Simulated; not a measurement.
Consider a (001) superlattice of 7 double layers of ZnTe and 3 of CdTe (both in the zinc blende type), in-plane lattice that of CdTe; the cell holds Zn7Te10Cd3.

Method: PBE (plane waves to 420 eV, PAW). Scalar-relativistic, without spin–orbit coupling; with elements this heavy it can move edges by tenths of an eV. Its k-point mesh 5×5×1, Fermi–Dirac width 0.01 eV.

Task: Predict its period and gap.

Result: 
- period = 29.79 Å
- in-plane lattice vector = 4.680 Å
- strain of bulk ZnTe held on this lattice, in plane and along the normal = +7.09 %, then -7.99 %
- PBE gap of the superlattice over the mesh and listed points off it = 0.53 eV
